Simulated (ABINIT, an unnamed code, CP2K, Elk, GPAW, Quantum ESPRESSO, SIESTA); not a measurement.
**One structure in several programs: ZnS (P6_3mc, 4 atoms in the cell)**

Self-consistent single point.

```
ZnS
1.0
    3.80580     0.00000     0.00000
   -1.90290     3.29592     0.00000
    0.00000     0.00000     6.23798
Zn S
2 2
Direct
  0.33333   0.66667   0.00014
  0.66667   0.33333   0.50014
  0.33333   0.66667   0.37486
  0.66667   0.33333   0.87486
```

All programs got the same cell, k-point mesh and kind of occupations (in the unnamed code's words: kpoints.mp_grid.grid = 8 8 5; scf.occupations.method = fermi_dirac; scf.occupations.width = 0.05 eV); potentials, basis and cutoffs are each program's usual ones.

```tsv
code	model	pressure (GPa)	largest force (eV/Å)	gap on the mesh (eV)	k-points	cutoff
unnamed code	PBE, default PAW files	2.26	0.011	2.221	30	420 eV
ABINIT	PBE, PAW (JTH v2.0 PBE PAW)	2.20	0.011	2.209	30	816 eV
Quantum ESPRESSO	PBE, PSlibrary PAW (PBE) pseudopotentials	1.46	0.011	2.206	30	50 Ry
CP2K	PBE, GPW, DZVP-MOLOPT-PBE-GTH basis, GTH-PBE potentials (POTENTIAL_UZH)	2.88	0.019	2.175	162	grid 600 Ry
SIESTA	GGA PBE, numerical atomic orbitals TZP, PseudoDojo PBE standard norm-conserving potentials (rewritten from UPF to PSML)	0.69	0.062	2.507	168	grid 300 Ry
GPAW	PBE, GPAW PAW datasets PBE (gpaw-data 1.0.1)	2.39	0.012	2.213	30	800 eV
Elk	PBE, all-electron FP-LAPW, Elk's shipped species files, APW+lo basis with extra local orbitals	–	0.009	2.217	50	rgkmax 8
```

A dash marks a value that a program does not give, or that is left out as unsure.

Gaps are read on the mesh.

The spread over the programs that give each value: pressure within 2.19 GPa; largest force within 0.053 eV/Å; gap on the mesh within 0.332 eV.

The starting cell comes from a database of computed structures (which also holds hypothetical and non-ambient phases and stackings), without a prior relaxation at this level.

Problem. Why do the programs differ, and what cannot be compared?

Solution. Differences of this kind can come from the potentials, where these differ, and from what each basis and cutoff leave unconverged. The valence holds different numbers of electrons (unnamed code 36, ABINIT 36, Quantum ESPRESSO 36, CP2K 36, SIESTA 52, GPAW 36). The zero of total energies and Fermi levels follows the potentials and each program's conventions, so they are not compared here. CP2K and SIESTA use small atom-centred bases, whose incompleteness enters pressures, forces and empty levels differently from a plane-wave cutoff. Elk treats all electrons, but the usual bases taken here (sphere radii, linearisation, local orbitals, empty states) were not tested for convergence, so the values are no reference for the others. The unnamed code's pressure is given at a fixed set of plane waves, as the other plane-wave codes print theirs; with its correction for the finite basis it is 2.33 GPa. The programs reduce the same mesh by symmetry to different extents, which changes the work and not the result. In the pressure, SIESTA (by 1.54) lies more than 1 GPa from the median of the plane-wave programs. In the gap, SIESTA (by 0.296) lies more than 0.12 eV from the median of the plane-wave programs.

Left out of this page: FLEUR (with a known weakness of the program).

Keys are those of the unnamed code.
